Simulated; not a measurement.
Input and output of a self-consistent single point for the (110) slab of YTi (cut from a parent of space group no. 221; 6 atoms in the cell) (unnamed code).

Level of theory: PBE, PAW files (plane waves; the unnamed code).

The change in words: parallel starting moments (0 0 0 0.05 0.05 0.05 μB). Reference geometry:
```
TiY
1.0
    3.65809     0.00000     0.00000
    0.00000     5.17332     0.00000
    0.00000     0.00000    17.17330
Y Ti
3 3
Direct
  0.97795   0.93056   0.34560
  0.01575   0.43415   0.49736
  0.99797   0.89824   0.65952
  0.51925   0.40395   0.34933
  0.50490   0.90604   0.50082
  0.48418   0.42705   0.64738
```
Moments meant for the start (each program seeds them in its own way; μB, in the order of the atoms Y Y Y Ti Ti Ti): 0.0 0.0 0.0 1.0 1.0 1.0.

Reference input (self-consistent single point, DFT, PBE, plane waves, PAW files): kpoints.mp_grid.grid = 6 4 1; hamiltonian.xc = pbe; hamiltonian.pseudopotentials = {kind: paw} (the program's default PAW files); magnetization.spin_polarized = true; scf.occupations.method = gaussian; scf.occupations.width = 0.0073 Ry. This run's input differs from it in these lines:

Unnamed-code input:
```diff
@@ -9,5 +9,5 @@
     - { symbol: Y, position: [-0.00202900, 0.89824000, 0.65952000] }
-    - { symbol: Ti, position: [0.51924800, 0.40395300, 0.34932600], spin: 1.0 }
-    - { symbol: Ti, position: [0.50490400, 0.90604000, 0.50081900], spin: 1.0 }
-    - { symbol: Ti, position: [0.48418100, 0.42705300, 0.64738500], spin: 1.0 }
+    - { symbol: Ti, position: [0.51924800, 0.40395300, 0.34932600], spin: 0.05 }
+    - { symbol: Ti, position: [0.50490400, 0.90604000, 0.50081900], spin: 0.05 }
+    - { symbol: Ti, position: [0.48418100, 0.42705300, 0.64738500], spin: 0.05 }
 kpoints:
```

The program printed (abridged):

```
SCF iter   1: F=—  HF=-19043.724409 eV  |F-HF|=—  |Δ(HF+E_count)|=         —  Δρ=1.51e-2 (↑1.51e-2 ↓1.49e-2)  dr2=3.82e1  dr2_m=8.50e-4  M=0.085 μB ∫|m|=0.096 μB  β_m=0.30  ethr=3.10e-3  ⟨swp⟩=8.7  Hψ=5265  notcnv=0
Mixer restart at iter 1: flushing history
all-band conjugate gradients solve this SCF's bands
preconditioner: auto → LDOS
spin=Collinear: LDOS preconditioning applied to the charge; magnetization (m = ρ↑ − ρ↓) channel mixes plain (no charge-response kernel on spin).
   [... lines left out ...]
iter 22 met the thresholds in force, and the SCF goes on: an eigenvalue changes by 0.53 meV, over its tolerance of 0.50 meV (output.eigenvalues, Limitations)
SCF iter  22: F=-19040.034249 eV  HF=-19040.034249 eV  |F-HF|=1.41e-8  |Δ(HF+E_count)|=   1.47e-8  Δρ=9.19e-7 (↑9.19e-7 ↓8.52e-7)  dr2=9.16e-9  dr2_m=1.01e-9  M=1.419 μB ∫|m|=6.630 μB  β_m=0.92  ethr=8.46e-12  ⟨swp⟩=11.2  Hψ=5347  notcnv=0
SCF iter  23: F=-19040.034249 eV  HF=-19040.034249 eV  |F-HF|=1.46e-11  |Δ(HF+E_count)|=   2.74e-9  Δρ=3.58e-7 (↑3.58e-7 ↓3.00e-7)  dr2=3.69e-10  dr2_m=2.56e-10  M=1.419 μB ∫|m|=6.630 μB  ethr=8.46e-12  ⟨swp⟩=1.1  Hψ=3347  notcnv=0
SCF 1 converged in 23 iterations: F = -19040.034249 eV  dr2 = 3.69e-10
WARN: the starting moments were not kept: 1 of 3 ended reversed and 2 kept their direction, counting a site from 0.1 μB …
   [... lines left out ...]
Absolute magnetization: 6.6310 μB (∫|ρ↑−ρ↓|, with the PAW one-centre terms)
Free energy (F): -19040.034249 eV
Fermi energy:    3.087520 eV
   [... lines left out ...]
  atom   6  Ti     0.27820859    -0.25431818    -0.46704753
--- Stress (GPa, compression-positive) ---
       -1.453782      -0.058344       0.138194
       -0.058344      -0.367298       0.204997
        0.138194       0.204997      -1.888193
  P = ⅓ Tr σ = -1.2364 GPa (-12.364 kbar)
  The stress holds the Pulay correction. Without it, at fixed plane waves, as pw.x and ABINIT print it: P = -1.2426 GPa
```

The run converged in 23 iterations. 

The starting cell comes from a database of computed structures (which also holds hypothetical and non-ambient phases and stackings), without a prior relaxation at this level. The slab is cut from that crystal, and its faces are unrelaxed. Its atoms were displaced at random. The program warned that a starting moment was not kept.

These are the values that this program gave, and no reference: magnetic slabs can end in a higher state.

Cost on one core of a shared machine: roughly 40 s.
